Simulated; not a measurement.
**A computed series for GaN: response to strain**

The reference is GaN in the zinc blende structure (space group F-43m, No. 216; a = 4.498 Å). Axes: x, y, z lie along the cube axes.

Strains are applied to the cell and any free atomic positions relax.

Method: Kohn–Sham DFT with the PBEsol functional, run with PAW and 420 eV plane waves, spin-orbit coupling left out.

Before the change:

| Quantity | Result |
|---|---|
| Band gap | 1.70 eV |

**Question.** The aim is a band gap between 1.43 eV and 1.53 eV. Which of these changes reaches it?
A. uniaxial strain ε_zz = +3.00 %
B. uniaxial strain ε_zz = −0.50 %
C. uniaxial strain ε_zz = +1.00 %

**Answer.** A, uniaxial strain ε_zz = +3.00 %. It gives 1.46 eV; uniaxial strain ε_zz = +1.00 % gives 1.62 eV; uniaxial strain ε_zz = −0.50 % gives 1.72 eV. Changes not listed may reach it too

No phonon test of stability was made. This is not the structure that GaN has at room temperature and ambient pressure.
